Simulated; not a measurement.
The parent structure is GaAs in the zinc blende structure (space group F-43m, No. 216; a = 5.659 Å).

Modification: full substitution Ga → Al; the structure is relaxed again.

Levels (PAW, earlier PAW set): PBEsol (420 eV, no SOC); HSE06 (420 eV, no spin-orbit coupling); PBEsol+SOC (420 eV, with spin-orbit coupling).

At the geometry relaxed with PBEsol, these levels gave the following band gaps, in shuffled order: (a) 2.09 eV, (b) 1.25 eV, (c) 1.34 eV.

Task: Match each gap to its level.

Result: (a) HSE06; (b) PBEsol+SOC; (c) PBEsol.

Single points use the geometry relaxed with PBEsol. HSE06 was sampled on its mesh, a few special points and the semilocal edge points, so its gap is an upper bound. Differences between runs with and without spin-orbit coupling are approximate. No phonon test of stability was made.
